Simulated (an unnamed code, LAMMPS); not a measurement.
# Ge well of 21 atomic layers along [001] in random Si0.2Ge0.8, interfaces one step of a layer

Cell 17.11 × 17.11 × 69.04 Å, Si86Ge778, 864 atoms. Prepared with Tersoff's 1989 multicomponent potential (SiCGe.tersoff) in LAMMPS: minimisation of the atomic positions in this fixed cell, which is stretched for that potential (pressure −3.2 GPa). The DFT steps kept the same cell. 

That structure was relaxed on with PBE, support functions at accuracy medium on the grid of 370 eV run with the unnamed code. Basis: localised support functions (accuracy medium) on a full density matrix. k-points: zone centre alone; occupations: Fermi-Dirac, 0.010 eV; spin polarisation not allowed. Scalar-relativistic, no spin-orbit coupling.

**Question.** What does DFT change in the classical structure?

**Answer.** The energy falls by 0.3 meV an atom over 3 steps; atoms move by 0.028 Å root mean square, 0.06 Å at most.
| quantity | classical minimum | after DFT steps |
|---|---|---|
| 4-fold atoms (%) | 100.0 | 100.0 |
| spread of bond angles (°) | 0.7 | 0.9 |
